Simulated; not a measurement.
We consider L1₂ (Cu3Au-type) Pt₃Co, described by r²SCAN-D4 (plane waves, PAW).

Run with plane-wave cutoff 560 eV, 14×14×14 k mesh, Fermi–Dirac smearing 0.05 eV, spin-polarised with parallel moments, scalar-relativistic PAW data made under PBE.

Response to compression and expansion:

```json
[
 {"V (Å³/atom)": "13.518", "P (GPa)": "18.05", "moment (μB per cell of 4 atoms)": "2.90"},
 {"V (Å³/atom)": "13.806", "P (GPa)": "11.28", "moment (μB per cell of 4 atoms)": "2.93"},
 {"V (Å³/atom)": "14.094", "P (GPa)": "5.28", "moment (μB per cell of 4 atoms)": "2.96"},
 {"V (Å³/atom)": "14.381", "P (GPa)": "-0.02", "moment (μB per cell of 4 atoms)": "3.00"},
 {"V (Å³/atom)": "14.669", "P (GPa)": "-4.71", "moment (μB per cell of 4 atoms)": "3.03"},
 {"V (Å³/atom)": "14.956", "P (GPa)": "-8.85", "moment (μB per cell of 4 atoms)": "3.06"},
 {"V (Å³/atom)": "15.244", "P (GPa)": "-12.51", "moment (μB per cell of 4 atoms)": "3.09"}
]
```
